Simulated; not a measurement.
The starting structures come from a database of crystals and need not be the phases stable at ambient conditions.

 Where the default PAW files enter, the runs use the earlier of the program's two default sets.

By LDA and PBEsol, the system below comes out a metal.

Data:

```
CELL_PARAMETERS angstrom
      4.11257     0.00000     0.00000
      0.00000     4.38919     0.00000
      0.00000     2.19459     1.26705
ATOMIC_POSITIONS crystal
  Cu 0.75000 0.66667 0.00000
  Cu 0.25000 0.33333 0.00000
```

Space group of this cell: P6_3/mmc, hcp (Mg type). The cell is taken as given; by PBEsol its mean pressure is -1.7 GPa.

The current runs along the normal of the first two printed vectors, the (110) plane. All runs by the program, plane waves and PAW, without spin-orbit coupling; the base is PBEsol.

```tsv
run	mean pressure (GPa)	G/A, both spins (10¹⁵ S/m²)
base	-1.7	1.19
all lengths scaled by 0.98	9.5	[?]
all lengths scaled by 1.02	-9.8	1.15
lda in place of pbesol	-8.1	1.19
lengths across the current scaled by 0.98, ions clamped	5.5	[?]
lengths along the current scaled by 1.03, ions clamped	-5.9	1.11
```

Task: Fill in the missing entries.

Result: 
- all lengths scaled by 0.98, G/A, both spins (10¹⁵ S/m²): 1.22
- lengths across the current scaled by 0.98, ions clamped, G/A, both spins (10¹⁵ S/m²): 1.18
